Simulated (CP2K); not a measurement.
Band structure of a sheet of Te2Pt (3 atoms in the cell).

```yaml
crystal:
  lattice:
    - [4.01356, 0.00000, 0.00000]
    - [-2.00678, 3.47585, 0.00000]
    - [0.00000, 0.00000, 17.26327]
  atoms:
    - { symbol: Pt, position: [0.00000, 0.00000, 0.50000] }
    - { symbol: Te, position: [0.33333, 0.66667, 0.59452] }
    - { symbol: Te, position: [0.66667, 0.33333, 0.40548] }
```

Method of the run: CP2K 2026.2 with PBE, GPW, DZVP-MOLOPT-SR-GTH basis, GTH-PBE potentials (GTH_POTENTIALS).

Settings: CUTOFF = 500 Ry; REL_CUTOFF = 40 Ry; SMEAR/METHOD = FERMI_DIRAC; ELECTRONIC_TEMPERATURE = 1160.45 K; KPOINTS/SCHEME = MONKHORST-PACK 8 8 1; GAMMA_CENTERED = T; XC_FUNCTIONAL = PBE; Pt/BASIS_SET = DZVP-MOLOPT-SR-GTH; Pt/POTENTIAL = GTH-PBE-q18; Te/BASIS_SET = DZVP-MOLOPT-SR-GTH; Te/POTENTIAL = GTH-PBE-q6; METHOD = GPW; EPS_DEFAULT = 1e-10; EXTRAPOLATION = USE_GUESS.

The starting cell was generated: these elements placed on a structure prototype, without a prior relaxation; it need not be a known phase or ordering of this composition. Spin-orbit coupling is off. Spin polarisation is off. Values carry the incompleteness of an atom-centred basis.

Levels in eV from the Fermi level, bands 12 to 17:
| point | 12 | 13 | 14 | 15 | 16 | 17 |
|---|---|---|---|---|---|---|
| Γ | -2.32 | -1.32 | -0.03 | -0.03 | 1.69 | 1.69 |
| M | -2.46 | -2.25 | -2.01 | -1.58 | 1.00 | 1.29 |
| K | -2.78 | -2.62 | -1.60 | -1.60 | 0.49 | 0.49 |

No band crosses the Fermi level by more than 0.03 eV along this path.

Higher empty bands are left out: an atom-centred basis made for the valence describes them poorly.
